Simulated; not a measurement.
Consider this model of amorphous silicon nitride (Si₄₈N₆₄). The frame is taken from the quench, at a set temperature of 300 K (mean kinetic temperature of the stretch 357 K), run with the CHGNet potential and a short-range wall. N atoms were pushed apart under 1.9 Å during the dynamics, to hinder bonds among them. The volume is set by the preparation, not predicted. It is a model cell: composition and starting density were chosen by hand, and all elements were melted together. The stretch lasted under a few ps.

```xyz
112
Lattice="11.0949 0.0000 0.0000 0.0000 11.0949 0.0000 0.0000 0.0000 11.0949" Properties=species:S:1:pos:R:3 pbc="T T T"
Si     0.1849     5.9793     1.9426
Si     7.1348     0.3503     3.4356
Si     5.9520     2.2609     1.4264
Si     8.9031     0.5167     9.6406
Si     3.9792     9.5322     7.6173
Si    10.9152     2.1375    10.3946
Si     5.9458     9.9333     5.6370
Si     8.0916     6.5418     0.0673
Si     5.1764     1.1314     7.1943
Si     9.9968     3.2377     6.9205
Si     1.5802     0.4262     3.8231
Si     2.6758     1.8179     5.3142
Si     1.6341     3.1735     8.8933
Si     0.5046     5.4787     9.7257
Si     5.1692     5.4058     6.7168
Si     1.7828     7.2205    10.6828
Si     1.8012     4.5536     6.2729
Si     7.7822     3.4791    10.5354
Si     8.1213     0.8984     6.5568
Si     4.6722     1.0295    10.7632
Si     8.4715     8.6992     9.9510
Si    10.4335     0.4266     0.9659
Si     8.2437     5.4725     5.8687
Si     1.6740    10.2216     6.8879
Si     7.2506     3.3671     7.8741
Si     3.3796     5.3988     8.5674
Si     4.0426     9.2135    10.9715
Si     8.4654     6.7984     3.0334
Si     4.1064     6.4678     3.6558
Si     9.6704     9.9389     7.3725
Si     4.5719     0.9751     4.1298
Si     2.7905     0.5845     9.3875
Si     2.0263     8.4402     2.3594
Si     5.5893     7.4485     9.2401
Si     6.8198    10.3315     0.6103
Si     6.2260     7.1470     4.7124
Si     6.3032     8.2856     1.9721
Si    10.7897     8.4842     0.6903
Si     2.4044     4.1293     3.3417
Si    11.0947     2.9204     2.4361
Si    10.9780     8.1615     8.6370
Si    10.5602     6.1293     6.6904
Si     3.2544     9.3114     4.4763
Si     9.0904     9.8977     2.8887
Si     8.7220     4.2238     1.7874
Si     4.7194     3.1901     9.8095
Si     8.6349     8.4413     5.4014
Si     9.7568     1.7720     4.1088
N      6.7988     8.4367     5.6724
N      0.3201     1.5659     3.5732
N      9.5174     1.9106     5.8586
N      3.0433     1.4398     3.6573
N      0.6234     8.5701    10.3068
N      3.6829     5.1023     2.9120
N      9.1150     9.9840     5.8555
N      0.3540     3.8270     9.8412
N      0.4915     7.6914     1.9869
N      4.6359     2.6006     0.3169
N      5.5618     9.1358     0.6553
N      7.2776     9.9359     2.3003
N      4.9272     6.2239     8.3260
N      0.8335     5.8967     0.3026
N     10.3421     9.9872     1.6605
N      9.5314     3.1937     2.9323
N      8.9566     2.2439    10.1612
N      8.5381     4.8840     0.0481
N      6.7272     1.8195     7.1606
N      8.8504     3.4250     8.2259
N      3.1932     3.8232     9.3259
N      0.0828     2.0140     0.9870
N      9.6455     5.7240     2.3737
N      6.8040     4.7220     6.8068
N      2.7522     8.2223     0.6437
N      9.7397     4.6746     6.0664
N      4.7257    10.2866     4.3389
N      6.9371     0.1660     5.1599
N      4.3423     1.4479     8.9581
N      0.3065     9.3842     7.4166
N      8.7446     0.1885     8.0346
N      2.1535     6.3344     9.2654
N      0.9722     6.0058     5.9358
N      2.0778     3.4578     4.8981
N      9.3274     8.7102     8.5153
N      2.6955    10.4077     8.2765
N      1.9758     9.9322     3.2501
N      2.9706     9.1474     6.2267
N      8.9844     8.3166     3.7073
N      7.3572     6.8331     1.6272
N      2.9881     7.7915     3.5861
N      5.4907     7.6431     3.2908
N      1.4789     1.5738     9.5579
N      6.2092     0.7543     0.4008
N      7.2368     7.3784     9.8466
N     10.7717     6.4492     8.4713
N      4.4871     8.7189     9.2851
N      4.3186     1.6700     5.8277
N     10.4869     0.3371    10.4062
N      7.8919    10.2094    10.4155
N      6.3501     3.5851     9.4202
N      7.5310     6.0001     4.3701
N      4.9349     6.3113     5.2772
N      8.8267     0.4634     3.4411
N      5.8907     1.5130     3.0472
N      0.8556     3.3322     7.2608
N      1.6981     0.4044     5.6326
N      3.3827     4.8050     6.9533
N      3.5044    10.8686    10.7583
N      0.9510     4.3946     2.4122
N      5.3980    10.4965     7.1295
N      9.2816     7.8487     0.1192
N      7.3212     3.1729     1.1618
N      9.1081     6.9754     6.2128
```

All values below come from PBE, scalar-relativistic without spin-orbit coupling (plane waves to 420 eV, PAW). Sampling: the zone centre alone; Fermi-Dirac width 0.02 eV; no spin polarisation.

Task: What static pressure (without the ions' kinetic part) does the frame have on this sampling and cutoff?

Result: 0.20 GPa

Task: Which atoms bear the largest forces, and how large is the r.m.s. force component?

Result: Si12 (3.75 eV/Å along [-0.09, 0.87, 0.48]), Si4 (3.48 eV/Å along [-0.04, 0.26, 0.96]), Si20 (3.16 eV/Å along [0.58, -0.81, 0.05]), Si31 (3.03 eV/Å along [0.83, -0.42, 0.37]), N109 (2.97 eV/Å along [-0.60, -0.52, 0.61]), Si40 (2.80 eV/Å along [0.99, -0.04, -0.15]), N65 (2.68 eV/Å along [0.00, -0.79, 0.61]), Si7 (2.59 eV/Å along [0.41, 0.52, -0.75]). The r.m.s. component is 1.01 eV/Å.
